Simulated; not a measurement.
The reference is PbS (space group Cmcm, No. 63; a = 4.1113 Å, b = 11.6263 Å, c = 4.2692 Å; a cell from a computed database, its experimental status unchecked; a molecular crystal). Axes: x, y, z lie along a, b, c of the conventional cell.

Computed with PBE-D3(BJ)/PAW, no spin-orbit coupling, earlier PAW set.

Perturbation: every lattice vector is shortened by 1.83 %, atoms relaxed at fixed cell.

Q: Predict the stress tensor and what it implies for the stiffness.

A: Stress of the strained cell less that of the base (GPa, compression positive):
```
   3.20    0.00    0.00
   0.00    1.92    0.00
   0.00    0.00    3.38
```

Then B = −ΔP/(ΔV/V₀) with ΔV/V₀ = -0.0539 gives secant stiffness values (nonlinear terms included at this strain): B (at held cell shape, above the free-shape value) ≈ 53 GPa.

As a check, the harmonic strain energy −½ V₀ Δσ:ε is 12 meV/atom; the computed energy rise is 11 meV/atom.

Stability against distortions was not tested. The D3 term's C6 switches between coordination references near this geometry, which can add small steps to energies. This is not the structure that PbS has at room temperature and ambient pressure.
